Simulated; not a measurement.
The starting structures come from a database of crystals and need not be the phases stable at ambient conditions.

Here is the system:

```yaml
crystal:
  lattice:
    - [3.30779, 0.00000, 0.00000]
    - [0.00000, 4.98288, 0.00000]
    - [1.65390, 0.00000, 2.86463]
  atoms:
    - { symbol: Mg, position: [0.33333, 0.99784, 0.33333] }
    - { symbol: Mg, position: [0.66667, 0.49784, 0.66667] }
    - { symbol: O, position: [0.33333, 0.59756, 0.33333] }
    - { symbol: O, position: [0.66667, 0.09756, 0.66667] }
```

Space group of this cell: P6_3mc, wurtzite. The cell is taken as given; by r2SCAN its mean pressure is -0.6 GPa.

These are r2SCAN (plane waves, PAW) values and carry that method's errors.

The current runs along the normal of the first two printed vectors; no spin-orbit coupling. Scaled by the factor s: both lengths across the current (ions clamped). Meshes 10×6×10 and 10×6 across the current in all rows.

| s | mean pressure (GPa) | slowest mid-gap decay constant κ (1/Å) |
|---|---|---|
| 0.98 | 4.8 | 0.350 |
| 1.00 | -0.6 | 0.340 |
| 1.02 | -5.0 | ? |

Q: Take the slope of the slowest mid-gap decay constant κ against ln s from the two given rows, extrapolate to s = 1.02, and say what the run there gives.

A: Slope = (0.350 − 0.340) / ln 0.98 = -0.495 1/Å. The line gives 0.340 + (-0.495) × ln 1.02 = 0.330 1/Å. The run gives 0.330 1/Å, as the line does.
